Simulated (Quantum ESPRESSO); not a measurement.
**Refining one setting for Bi2S3 (Pnma, 20 atoms in the cell)**

```yaml
crystal:
  lattice:
    - [11.49852, 0.00000, 0.00000]
    - [0.00000, 3.96501, 0.00000]
    - [0.00000, 0.00000, 11.06910]
  atoms:
    - { symbol: Bi, position: [0.01755, 0.25000, 0.32634] }
    - { symbol: Bi, position: [0.98245, 0.75000, 0.67366] }
    - { symbol: Bi, position: [0.48245, 0.75000, 0.82634] }
    - { symbol: Bi, position: [0.51755, 0.25000, 0.17366] }
    - { symbol: Bi, position: [0.15647, 0.75000, 0.03264] }
    - { symbol: Bi, position: [0.84353, 0.25000, 0.96736] }
    - { symbol: Bi, position: [0.34353, 0.25000, 0.53264] }
    - { symbol: Bi, position: [0.65647, 0.75000, 0.46736] }
    - { symbol: S, position: [0.45179, 0.75000, 0.37125] }
    - { symbol: S, position: [0.54821, 0.25000, 0.62875] }
    - { symbol: S, position: [0.04821, 0.25000, 0.87125] }
    - { symbol: S, position: [0.95179, 0.75000, 0.12875] }
    - { symbol: S, position: [0.12160, 0.75000, 0.44355] }
    - { symbol: S, position: [0.87840, 0.25000, 0.55645] }
    - { symbol: S, position: [0.37840, 0.25000, 0.94355] }
    - { symbol: S, position: [0.62160, 0.75000, 0.05645] }
    - { symbol: S, position: [0.71064, 0.25000, 0.30866] }
    - { symbol: S, position: [0.28936, 0.75000, 0.69134] }
    - { symbol: S, position: [0.78936, 0.75000, 0.80866] }
    - { symbol: S, position: [0.21064, 0.25000, 0.19134] }
```

Method: PBE, GBRV 1.5 ultrasoft (PBE) pseudopotentials (plane waves; Quantum ESPRESSO).

The starting cell comes from a database of computed structures (which also holds hypothetical and non-ambient phases and stackings), without a prior relaxation at this level. Its lattice was rescaled by a random factor within 2.5 % of one. Spin-orbit coupling is off. The gap on the mesh depends on which k-points the mesh holds, and it changes between the meshes below even where the energy has settled.

Held fixed: ecutwfc = 40 Ry; ecutrho = 200 Ry; occupations = fixed; potentials = {Bi: bi_pbe_v1.uspp.F.UPF, S: s_pbe_v1.4.uspp.F.UPF}; nbnd = 100; conv_thr = 1e-09 Ry; mixing_beta = 0.3.

ΔF is the free energy per atom less that of the last row (automatic 3 8 3 0 0 0).

```json
[
 {"K_POINTS": "automatic 1 1 1 0 0 0", "ΔF (meV/atom)": "1126.5", "pressure (GPa)": "12.00", "largest force (eV/Å)": "0.342", "gap on the mesh (eV)": "1.487", "k-points": "1", "plane waves": "14603"},
 {"K_POINTS": "automatic 1 2 1 0 0 0", "ΔF (meV/atom)": "66.5", "pressure (GPa)": "3.51", "largest force (eV/Å)": "0.325", "gap on the mesh (eV)": "1.616", "k-points": "2", "plane waves": "14603"},
 {"K_POINTS": "automatic 1 3 1 0 0 0", "ΔF (meV/atom)": "5.5", "pressure (GPa)": "2.77", "largest force (eV/Å)": "0.396", "gap on the mesh (eV)": "1.641", "k-points": "2", "plane waves": "14603"},
 {"K_POINTS": "automatic 1 3 2 0 0 0", "ΔF (meV/atom)": "1.28", "pressure (GPa)": "2.73", "largest force (eV/Å)": "0.337", "gap on the mesh (eV)": "1.640", "k-points": "4", "plane waves": "14603"},
 {"K_POINTS": "automatic 2 4 2 0 0 0", "ΔF (meV/atom)": "-1.18", "pressure (GPa)": "2.67", "largest force (eV/Å)": "0.361", "gap on the mesh (eV)": "1.542", "k-points": "12", "plane waves": "14604"},
 {"K_POINTS": "automatic 2 6 2 0 0 0", "ΔF (meV/atom)": "0.06", "pressure (GPa)": "2.71", "largest force (eV/Å)": "0.361", "gap on the mesh (eV)": "1.542", "k-points": "16", "plane waves": "14604"},
 {"K_POINTS": "automatic 3 7 3 0 0 0", "ΔF (meV/atom)": "0.03", "pressure (GPa)": "2.72", "largest force (eV/Å)": "0.363", "gap on the mesh (eV)": "1.449", "k-points": "16", "plane waves": "14603"},
 {"K_POINTS": "automatic 3 8 3 0 0 0", "ΔF (meV/atom)": "0.00", "pressure (GPa)": "2.72", "largest force (eV/Å)": "0.362", "gap on the mesh (eV)": "1.449", "k-points": "20", "plane waves": "14603"}
]
```

Energy within 5 meV/atom of the last row: from K_POINTS = automatic 1 3 2 0 0 0 on; the one before it is off by 5.5 meV/atom.

Largest force within 0.01 eV/Å of the last row: from K_POINTS = automatic 2 4 2 0 0 0 on; the one before it is off by 0.025 eV/Å. The value it settles on is 0.362 eV/Å at this level of theory and with the other settings as held.

The gap is read on the k-point mesh of the run and can differ from the gap over the whole zone at this level.
